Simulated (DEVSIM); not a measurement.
# illuminated In0.49Ga0.51P n-on-p cell, one wavelength, with a back-surface field

Device: illuminated In0.49Ga0.51P n-on-p cell, one wavelength, with a back-surface field, at 350 K.

| layer (left to right) | material | thickness (μm) | Nd (cm⁻³) | Na (cm⁻³) | τn (s) | τp (s) | absorption coefficient (cm⁻¹) |
|---|---|---|---|---|---|---|---|
| 1 | In0.49Ga0.51P | 0.600 | 5.1e17 | - | 1.8e-11 | 2.6e-10 | 20000 |
| 2 | In0.49Ga0.51P | 1.60 | - | 3.5e16 | 3.4e-10 | 3.4e-10 | 20000 |
| 3 | In0.49Ga0.51P | 0.510 | - | 4.2e18 | 3.4e-10 | 3.4e-10 | 20000 |

Left contact: ohmic, minority hole recombination velocity 10000 cm/s. Right contact: ohmic, minority electron recombination velocity 7e5 cm/s. Voltage is applied to the left contact. Recombination: SRH at mid-gap, radiative, Auger. Light enters at the left, 2.8e18 photons cm⁻² s⁻¹, one pass, no reflection. Mobility is constant in doping.

The device is made up for the run: typed textbook-type constants, with dimensions and the other settings drawn at random. Values at 300 K; Nc and Nv go as T^1.5, mobilities as T to minus their exponent, the gap by Varshni's rule with the affinity fixed.

```tsv
parameter	In0.49Ga0.51P
gap (eV)	1.89
affinity (eV)	4
permittivity	11.8
Nc (cm⁻³)	9e17
Nv (cm⁻³)	1.3e19
μn (cm²/Vs)	1500
μp (cm²/Vs)	80
T exponent of μn	1.66
T exponent of μp	2
B (cm³/s)	1e-10
Cn (cm⁶/s)	3e-30
Cp (cm⁶/s)	3e-30
Varshni α (eV/K)	0.0005
Varshni β (K)	250
```

Model (solved in DEVSIM): 1D drift-diffusion, Boltzmann statistics, complete ionisation; no tunnelling, impact ionisation, image-force lowering or self-heating.

```yaml
potential_step_across_the_device_at_zero_bias: 1.805 V
Dark forward voltage at 1 A/cm²: 1.337 V
Dark forward voltage at 100 A/cm²: 1.515 V
short_circuit_current: 207 mA/cm²
open_circuit_voltage: 1.271 V
fill_factor: 0.80
largest_power: 211 mW/cm²
share_of_generated_pairs_collected_at_short_circuit: 0.462
```

Dark reverse current:

```
V (V)  J (A/cm²)
-----  ---------
0.04     2.5e-11
0.10     5.2e-11
0.20     8.9e-11
0.30     1.2e-10
0.40     1.5e-10
0.60     2.1e-10
0.80     2.7e-10
1.00     3.2e-10
1.30     3.9e-10
1.60     4.6e-10
2.00     5.5e-10
```

Current under light (generator sign):

```json
[
 {"V (V)": "0.00", "J (mA/cm²)": "207"},
 {"V (V)": "0.22", "J (mA/cm²)": "205"},
 {"V (V)": "0.44", "J (mA/cm²)": "204"},
 {"V (V)": "0.66", "J (mA/cm²)": "202"},
 {"V (V)": "0.88", "J (mA/cm²)": "200"},
 {"V (V)": "1.12", "J (mA/cm²)": "188"},
 {"V (V)": "1.14", "J (mA/cm²)": "184"},
 {"V (V)": "1.16", "J (mA/cm²)": "178"},
 {"V (V)": "1.18", "J (mA/cm²)": "168"},
 {"V (V)": "1.20", "J (mA/cm²)": "154"},
 {"V (V)": "1.22", "J (mA/cm²)": "133"},
 {"V (V)": "1.24", "J (mA/cm²)": "98.4"},
 {"V (V)": "1.26", "J (mA/cm²)": "43.7"},
 {"V (V)": "1.28", "J (mA/cm²)": "-45.5"}
]
```
